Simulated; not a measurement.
NH2 on the 1x1 (111) surface of fcc Ir, one in a 2x2 cell, energies for each (26.0 Å²). Energies are against NH3(g) − ½ H2(g), without zero-point or thermal terms; each row is named by its start. No converged result for: 1 more start. No row ends on a bridge between two Ir atoms, the site that NH2 usually prefers on close-packed transition metals, so the most stable site is probably missing here.

These are PBE (plane waves to 420 eV, PAW) values and carry that method's errors.

Model: slab of 16 Ir atoms, 6.6 Å thick at the start under the adsorbate (thin: gaps and levels are the slab's own), 6x6x1 mesh, Fermi-Dirac 0.1 eV, dipole correction, 8 atoms held, the rest relaxed; each run keeps the mirror plane of its start, so N can't slide sideways off that plane to a bridge and an end point may be a saddle; spin where the adsorbate may keep a moment, no spin-orbit, no U, no dispersion correction.

A negative adsorption energy means that the adsorbate is more stable on the surface than in its reference. Starts that drift may end in the same place. Heights count from the host atoms within 0.3 Å of the top one.

| starting site | E_ads (eV) | height (Å) | nearest host atom (Å) | bonded to | Δ work function (eV) | lateral drift (Å) | moment (μB) |
|---|---|---|---|---|---|---|---|
| top Ir | 0.55 | 2.07 | Ir 1.97 | Ir | -1.31 | 0.2 | 0.0 |
| hollow Ir-Ir-Ir over Ir at depth 2.2 Å | 0.54 | 2.08 | Ir 1.97 | Ir | -1.30 | 1.3 | – |
| hollow Ir-Ir-Ir over Ir at depth 4.4 Å | 0.58 | 1.79 | Ir 2.02 | Ir | -1.92 | 0.5 | – |
